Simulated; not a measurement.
Take BeSe in the zinc blende structure (space group F-43m, No. 216) as the base.

```
BeSe
1.0
    0.00000     2.56439     2.56439
    2.56439     0.00000     2.56439
    2.56439     2.56439     0.00000
Se Be
1 1
Direct
  0.75000   0.75000   0.75000
  0.00000   0.00000   0.00000
```

Cartesian axes are those of the cell as printed.

Levels (PAW, earlier PAW set): PBEsol (420 eV, no SOC); HSE06 (420 eV, without spin-orbit coupling).

Its gap is 2.47 eV with PBEsol and 3.45 eV with HSE06.

Modification: compressive biaxial strain of 2.04 % in the plane normal to [110], as in epitaxy on a mismatched substrate; the out-of-plane cell vector and the atoms relax.

With PBEsol the gap becomes 2.18 eV.

Question: If the HSE06 correction stayed the same, what would the HSE06 gap be, and what does the HSE06 run give?

Answer: A rigid correction of +0.98 eV gives 3.16 eV. The HSE06 run gives 3.15 eV, so the two effects roughly add.

Single points use the geometry relaxed with PBEsol. HSE06 gaps are upper bounds (no full band path). No phonon test of stability was made.
